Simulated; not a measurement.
ZnSe under load (space group F-43m), r2SCAN with spin-orbit coupling, rigid bands. Condition of this run: hydrostatic pressure -2 GPa (the target of the relaxation). Band gap 1.60 eV, N_c = 1.13e18 cm⁻³ and N_v = 2.84e19 cm⁻³ at 300 K, conductivity masses of 0.128 mₑ (electrons) and 0.714 mₑ (holes). Take k_BT = 0.02585 eV.

Task: Find the intrinsic carrier density and the intrinsic Fermi level.

Result: n_i = √(N_c N_v) exp(−E_g/2k_BT) = 5.66e18 × exp(−30.95) = 2.1e5 cm⁻³. The level lies (k_BT/2) ln(N_v/N_c) = 42 meV from mid-gap (positive towards the conduction band). Each 0.1 eV added to the gap lowers n_i by a factor of 6.9.

Task: What thermal injection velocity √(2k_BT/πm) limits a ballistic channel?

Result: 1.50e7 cm/s for electrons and 6.37e6 cm/s for holes, a ratio of √(m_h/m_e) = 2.36, for dilute carriers.

Task: A film of it is 3 nm thick. Estimate the confinement energies in an infinite well.

Result: ħ²π²/(2m t²) = 0.376 eV·nm²/(m/mₑ × t²) gives 326 meV for electrons and 58.5 meV for holes, so the gap would widen to about 1.98 eV. Finite barriers and nonparabolic bands lower this, and with several valleys or bands the heaviest mass along the normal sets the lowest level, not this average.

Rigid bands with the computed gap; masses take one relaxation time for all states.
